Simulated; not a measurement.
We consider EuHfO3 (Pm-3m, No. 221; start mp-753781), described by r²SCAN (PAW).

Run with plane-wave cutoff 560 eV, 8×8×8 k mesh, Fermi–Dirac smearing 0.01 eV, spin-polarised start, scalar-relativistic PAW data made under PBE.

Cell (relaxed with PBEsol):

```
CELL_PARAMETERS angstrom
      4.09720     0.00000     0.00000
      0.00000     4.09720     0.00000
      0.00000     0.00000     4.09720
ATOMIC_POSITIONS crystal
  Eu 0.50000 0.50000 0.50000
  Hf 0.00000 0.00000 0.00000
  O  0.50000 0.00000 0.00000
  O  0.00000 0.50000 0.00000
  O  0.00000 0.00000 0.50000
```

Q: Give the computed magnetic moment (largest site, within a sphere).

A: 
magnetic moment (largest site, within a sphere): 6.88 μB

Note: the magnetic order was assumed, not searched for or taken from measurement; the 4f shell is treated without U or exact exchange, so its levels and filling can be wrong; cell and atoms aren't relaxed at this level (pressure 2.1 GPa).

Moments are spin moments.

Spin–orbit coupling is not included.

Static lattice: no zero-point or thermal effects.

A start named mp-… is a Materials Project structure, which can be a computed phase never made.
